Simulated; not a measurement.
PBE against r2SCAN: Mg2Si, pressure 0.9 GPa

Base system: Mg2Si (space group Fm-3m, No. 225; a = 6.3644 Å).

(Cell as relaxed with PBE.)

Levels (PAW, earlier PAW set): PBE (420 eV, no spin-orbit coupling); r2SCAN (500 eV, no spin-orbit coupling).

Each level relaxes its own structure.

```csv
base,PBE,r2SCAN
volume per atom,21.48 Å³,21.23 Å³
lattice parameter a,6.364 Å,6.340 Å
band gap,0.22 eV,0.45 eV
```

Perturbation: cell and atoms relaxed at a pressure of 0.9 GPa.

| quantity | PBE | r2SCAN |
|---|---|---|
| band gap | 0.20 eV | 0.43 eV |
| electron mass (principal values) | 0.19, 0.19, 0.58 mₑ (at X) | 0.19, 0.19, 0.56 mₑ (at X) |
| shortest interatomic distance | 2.741 Å | 2.732 Å |

PBE's band gap lies 0.23 eV below r2SCAN's; PBE's shortest interatomic distance lies 0.0095 Å above r2SCAN's (0.3 %). Neither level is exact; r2SCAN is the comparison here, not a measurement.

Load acts through the strain it causes; cell and atoms are relaxed under it. Effective masses come from finite differences of ±0.01 Å⁻¹. Whether these cells are dynamically stable was not tested. The zero or small gap of Mg2Si can change with the level of theory.
